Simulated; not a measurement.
Bond-angle distributions (per cent of the angles at each element, bins of 10°) of a relaxed model of amorphous C100 at 2.22 g/cm³. Calculation: PBE-D3(BJ), scalar-relativistic without spin-orbit coupling (plane waves to 420 eV, PAW).

It comes from a melt-quench run on a machine-learned potential (CHGNet), relaxed afterwards by DFT. The hot cell started wider than the set density and was brought back towards it in steps. It is the lowest in DFT energy of 2 quenches. It is a model cell: composition and starting density were chosen by hand, and all elements were melted together. The geometry includes D3(BJ) dispersion. Its density started from a set value of 2.77 and ended at 2.22 g/cm³. The simulated quench (nominally 820 K/ps over its main leg) is rapid and tends to freeze in more defects than a deposited or slowly cooled glass has. Values belong to this one cell and scatter from quench to quench. The volume was free in the relaxation, at fixed shape. Stress components on the final sampling reach 3.0 GPa. On a 2×2×2 Γ-centred mesh force components of up to 0.29 eV/Å stay, since the relaxation ran on one k-point at (1/4, 1/4, 1/4).

Neighbours within C-C 1.78 Å count as bonded.

```tsv
angle (°)	at C
50-60	0
60-70	0
70-80	0
80-90	0
90-100	2
100-110	19
110-120	37
120-130	32
130-140	9
140-150	1
150-160	0
160-170	0
170-180	0
```

They go with these counts of neighbours within the cut-offs, cation contacts included: C mean 3.0, most often 3.
